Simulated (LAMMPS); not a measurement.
System: a symmetric tilt boundary about [001] in Ni (fcc), boundary plane (530) of one grain on (5-30) of the other.

Computed with classical force field (static), pair style eam/alloy, file NiAlH_jea.eam.alloy (LAMMPS).

```json
{
  "boundary energy (lowest found)": "1.11 J/m²",
  "excess_volume": "0.39 Å",
  "Σ": "17",
  "rotation_about_the_axis": "61.93 °",
  "disorientation (full cubic symmetry)": "28.07 °",
  "largest_excess_energy_of_an_atom": "0.36 eV",
  "lattice constant at 0 K": "3.520 Å",
  "cost": "around 90 core-seconds (rough)"
}
```

Potential: file NiAlH_jea.eam.alloy of the LAMMPS distribution; its header cites Moody and Baskes, Modell Sim Mater Sci Eng, 3, 289-307 (1995).
